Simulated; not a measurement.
# (BAs)4/(GaN)2 zinc blende (111) superlattice on BAs (GaN held in this type, which need not be the stable form)

A (111) superlattice of 4 double layers of BAs and 2 of GaN (both in the zinc blende type), in-plane lattice that of BAs; the cell holds B4As4Ga2N2 (GaN held in this type, which need not be the stable form).

The numbers are results of PBE (plane waves to 420 eV, PAW), not measurements. Scalar-relativistic, without spin–orbit coupling; PBE gaps are too small against experiment. Its k-point mesh 9×9×2, Fermi–Dirac width 0.01 eV.

| Quantity | Result |
|---|---|
| period | 16.56 Å |
| in-plane lattice vector | 3.401 Å |
| strain of bulk GaN held on this lattice, in plane and along the normal | +5.74 %, then -2.12 % |
| PBE gap of the superlattice over the mesh and listed points off it | 0.29 eV |

```yaml
crystal:
  lattice:
    - [3.40084, 0.00000, 0.00000]
    - [-1.70042, 2.94522, 0.00000]
    - [0.00000, 0.00000, 16.56167]
  atoms:
    - { symbol: B, position: [0.00000, 0.00000, 0.00171] }
    - { symbol: As, position: [0.00000, 0.00000, 0.12575] }
    - { symbol: B, position: [0.33333, 0.66667, 0.16711] }
    - { symbol: As, position: [0.33333, 0.66667, 0.29293] }
    - { symbol: B, position: [0.66667, 0.33333, 0.33495] }
    - { symbol: As, position: [0.66667, 0.33333, 0.46082] }
    - { symbol: B, position: [0.00000, 0.00000, 0.50264] }
    - { symbol: As, position: [0.00000, 0.00000, 0.62760] }
    - { symbol: Ga, position: [0.33333, 0.66667, 0.70303] }
    - { symbol: N, position: [0.33333, 0.66667, 0.81930] }
    - { symbol: Ga, position: [0.66667, 0.33333, 0.85769] }
    - { symbol: N, position: [0.66667, 0.33333, 0.97495] }
```
